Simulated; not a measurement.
Surface energy of the (10-11) surface of crystalline InGaZnO4 (ordered Ga and Zn layers) in its 1x1 cell (cut with top plane O + Zn, bottom plane Ga + O), relaxed from an ideal cut (the real face may reconstruct), with unlike faces, outermost plane spacing 0.22 Å in the ideal cut, from a spin-polarised start, worked from total energies, which count from the potentials' own zero.

Level of theory: PBE (plane waves to 420 eV, PAW).

Slab: 35 atoms, Ga5In5O20Zn5, 13.2 Å thick at the start; k 8x3x1, smearing 0.025 eV, dipole-corrected; all atoms relaxed; held to the part of the start's symmetry that mesh and held atoms allow; spin-polarised from one start with parallel moments (other orders not tried), no spin-orbit, no U. The starting moment vanished.

| quantity | value |
|---|---|
| slab, Ga5In5O20Zn5 | -74852.3531 eV |
| bulk cell, GaInO4Zn, on the slab's in-plane mesh | -14971.0822 eV |
| area of one face | 29.390 Å² |

What surface energy follows, as the mean over the slab's two faces?

the slab holds N = 5 bulk cells, so E(slab) − N·E(bulk) = 3.058 eV. Divided by 2A = 58.78 Å² this is 52.0 meV/Å², and with 1 eV/Å² = 16.02 J/m², γ = 0.83 J/m².
